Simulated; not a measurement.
# 1T (CdI2-type) MgBr₂

All values below come from LDA (plane waves, PAW).

Run with plane-wave cutoff 500 eV, 12×12×6 k mesh (along the axes of the cell as run), gaussian smearing 0.02 eV, scalar-relativistic PAW data made under PBE.

Cell: relaxed at this level.

```json
{
 "equilibrium_volume_per_atom": "25.00 Å³/atom",
 "lattice_constant_a": "3.764 Å",
 "lattice_parameter_c": "6.113 Å",
 "band_gap": "4.16 eV (on the SCF k mesh)"
}
```

Spin–orbit coupling is not included.

Cost on a shared machine: about 70 core-seconds (a rough figure).
